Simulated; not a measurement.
The parent structure is SiO2 (space group Cmce, No. 64; a = 2.679 Å, b = 4.639 Å, c = 10.942 Å; a model cell, its experimental status unchecked; layered, stacked along the Cartesian z axis).

Method: PBEsol (PAW; 420 eV plane waves; spin-orbit coupling left out).

Base values:

The smallest direct gap is 6.98 eV, the width of the top valence band is 0.94 eV and the gap character is indirect, Σ₀–Γ (62 % along) → Γ.

Perturbation: cell and atoms relaxed at a pressure of 5 GPa.

Task: Estimate the effect on the smallest direct gap, width of the top valence band and gap character.

Result: The smallest direct gap shrinks by 0.43 eV, from 6.98 eV to 6.55 eV; the width of the top valence band increases by 0.52 eV to 1.46 eV; the gap character becomes indirect, k = (0.182, -0.182, 0) in the run's primitive reciprocal basis → Γ (base: indirect, Σ₀–Γ (62 % along) → Γ).

From pressure 5 GPa on, the axis ratios lie over 15 % from the base's, so the cell there is far from its starting form. Load acts through the strain it causes; cell and atoms are relaxed under it. Stability against distortions was not tested. No other phases were tried under pressure. The base started in Pnma and relaxed to Cmce at this level. No dispersion term is included in the PBEsol runs.
